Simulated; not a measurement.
Start from C in the diamond structure (space group Fd-3m, No. 227; a = 3.572 Å). Axes: x, y, z lie along the cube axes.

(Cell as relaxed with PBE.)

Levels (PAW, earlier PAW set): PBE (420 eV, without spin-orbit coupling); r2SCAN (500 eV, no spin-orbit coupling).

Each level relaxes its own structure.

```
base                     PBE   r2SCAN
-------------------  -------  -------
volume per atom      5.70 Å³  5.64 Å³
lattice parameter a  3.572 Å  3.560 Å
band gap             4.13 eV  4.36 eV
```

Perturbation: tensile biaxial strain of 1.45 % in the plane normal to [110], as in epitaxy on a mismatched substrate; the out-of-plane cell vector and the atoms relax.

```json
[
 {"quantity": "energy relative to the base (free energy F)", "PBE": "+8.8 meV/atom", "r2SCAN": "+9.1 meV/atom"},
 {"quantity": "shortest interatomic distance", "PBE": "1.553 Å", "r2SCAN": "1.548 Å"},
 {"quantity": "mean in-plane stress (compression positive)", "PBE": "-16.5 GPa", "r2SCAN": "-17.3 GPa"}
]
```

PBE's energy relative to the base lies 0.3 meV/atom below r2SCAN's; PBE's shortest interatomic distance lies 0.005 Å above r2SCAN's (0.3 %); PBE's in-plane stress lies 0.8 GPa above r2SCAN's. Neither level is exact; r2SCAN is the comparison here, not a measurement.

A biaxial case was relaxed in a doubled cell and then solved in the primitive one. Whether these cells are dynamically stable was not tested.
